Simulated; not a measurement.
Start of a relaxation of Zn(O,Se) alloy cell Zn16O15Se (wurtzite start), prepared with a machine-learned potential:

```
CELL_PARAMETERS angstrom
      6.67357     0.00000     0.00000
     -3.33678     5.77948     0.00000
      0.00000     0.00000    10.77214
ATOMIC_POSITIONS crystal
  Zn 0.21062 0.35531 0.01462
  Zn 0.16914 0.33457 0.49257
  Zn 0.16667 0.83333 0.99643
  Zn 0.16667 0.83333 0.50472
  Zn 0.64469 0.35531 0.01462
  Zn 0.66543 0.33457 0.49257
  Zn 0.64469 0.78938 0.01462
  Zn 0.66543 0.83086 0.49257
  Zn 0.32981 0.15963 0.25505
  Zn 0.33501 0.17001 0.74778
  Zn 0.32981 0.67018 0.25505
  Zn 0.33501 0.66499 0.74778
  Zn 0.83333 0.16667 0.24554
  Zn 0.83333 0.16667 0.71265
  Zn 0.84037 0.67018 0.25505
  Zn 0.82999 0.66499 0.74778
  O  0.17431 0.33715 0.20110
  O  0.17804 0.33902 0.67781
  O  0.16667 0.83333 0.18718
  O  0.16667 0.83333 0.69198
  O  0.66284 0.33715 0.20110
  O  0.66098 0.33902 0.67781
  O  0.66284 0.82569 0.20110
  O  0.66098 0.82196 0.67781
  O  0.33099 0.16198 0.43992
  O  0.33243 0.16487 0.93741
  O  0.33099 0.66901 0.43992
  O  0.33243 0.66757 0.93741
  O  0.83333 0.16667 0.43642
  Se 0.83333 0.16667 0.93428
  O  0.83802 0.66901 0.43992
  O  0.83513 0.66757 0.93741
```

Level of theory: PBE (plane waves to 420 eV, PAW). Scalar-relativistic, without spin–orbit coupling. Its k-point mesh 4×4×2, Fermi–Dirac width 0.01 eV.

Held fixed: nothing of the cell; free forces relaxed under 0.03 eV/Å.

Task: What does it relax into, and how much energy is released?

Result: The energy falls by 0.056 eV, and the end has space group P3m1, which the start had and the run cannot lower.

```
CELL_PARAMETERS angstrom
      6.65103     0.00000     0.00000
     -3.32551     5.75996     0.00000
      0.00000     0.00000    10.75181
ATOMIC_POSITIONS crystal
  Zn 0.20295 0.35147 0.01369
  Zn 0.17224 0.33612 0.49250
  Zn 0.16667 0.83333 0.99654
  Zn 0.16667 0.83333 0.50656
  Zn 0.64853 0.35147 0.01369
  Zn 0.66388 0.33612 0.49250
  Zn 0.64853 0.79705 0.01369
  Zn 0.66388 0.82776 0.49250
  Zn 0.32956 0.15911 0.25404
  Zn 0.33531 0.17062 0.74967
  Zn 0.32956 0.67044 0.25404
  Zn 0.33531 0.66469 0.74967
  Zn 0.83333 0.16667 0.24866
  Zn 0.83333 0.16667 0.70897
  Zn 0.84089 0.67044 0.25404
  Zn 0.82938 0.66469 0.74967
  O  0.17281 0.33641 0.19900
  O  0.17681 0.33840 0.67859
  O  0.16667 0.83333 0.18673
  O  0.16667 0.83333 0.69403
  O  0.66359 0.33641 0.19900
  O  0.66160 0.33840 0.67859
  O  0.66359 0.82719 0.19900
  O  0.66160 0.82319 0.67859
  O  0.33024 0.16047 0.43936
  O  0.33377 0.16754 0.93936
  O  0.33024 0.66976 0.43936
  O  0.33377 0.66623 0.93936
  O  0.83333 0.16667 0.43879
  Se 0.83333 0.16667 0.92906
  O  0.83953 0.66976 0.43936
  O  0.83246 0.66623 0.93936
```
